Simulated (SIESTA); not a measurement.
# A short convergence ladder for GaN (P6_3mc, 4 atoms in the cell)

```xyz
4
Lattice="1.5902 -2.7543 0.0000 1.5902 2.7543 0.0000 0.0000 0.0000 5.1744" Properties=species:S:1:pos:R:3 pbc="T T T"
Ga     1.5902    -0.9181     2.5872
Ga     1.5902     0.9181     0.0000
N      1.5902    -0.9181     4.5380
N      1.5902     0.9181     1.9508
```

Base method: SIESTA with GGA PBEsol, numerical atomic orbitals TZP, PseudoDojo PBEsol standard norm-conserving potentials (rewritten from UPF to PSML).

Base settings: XC.functional = GGA; XC.authors = PBEsol; potentials = PseudoDojo PBEsol standard; PAO.BasisSize = TZP; PAO.EnergyShift = 0.005 Ry; MeshCutoff = 300 Ry; kgrid.MonkhorstPack = 4 4 2; OccupationFunction = FD; ElectronicTemperature = 232.09 K; MaxSCFIterations = 150.

Core times come from one kind of shared machine, to one figure; runs under 30 s give none.

**The force threshold of a relaxation**

On GaN (P3m1, 4 atoms in the cell): one atom moved by 0.15 angstrom.

In this ladder: MD.TypeOfRun = Broyden; MD.Steps = 40.

The mesh stays at the base's, so the ladder's end is converged at best in this setting alone.

Only quantities that move along the ladder and can be compared are tabulated; the gap is left out on so coarse a mesh.

```tsv
MD.MaxForceTol	largest force left (eV/Å)	relaxation steps	core time / last (rough)
0.2 eV/Ang	0.0274	4	0.6
0.1 eV/Ang	0.0274	4	0.6
0.05 eV/Ang	0.0274	4	0.6
0.03 eV/Ang	0.0274	4	0.5
0.02 eV/Ang	0.0117	5	0.9
0.01 eV/Ang	0.0048	8	0.8
0.005 eV/Ang	0.0048	8	0.8
0.002 eV/Ang	0.0006	9	1.0
0.001 eV/Ang	0.0006	9	1
```

Coarsest MD.MaxForceTol that holds the largest force left within 0.02 eV/Å of the last step, with all finer ones: 0.02 eV/Ang; the step before is off by 0.027 eV/Å.

On the base run: the starting cell has typed, rounded lattice constants, without a prior relaxation at this level. Its lattice was rescaled by up to half a per cent. Values carry the incompleteness of an atom-centred basis. In the base run, with a pressure of about 3 GPa the cell is away from its equilibrium volume at this level.
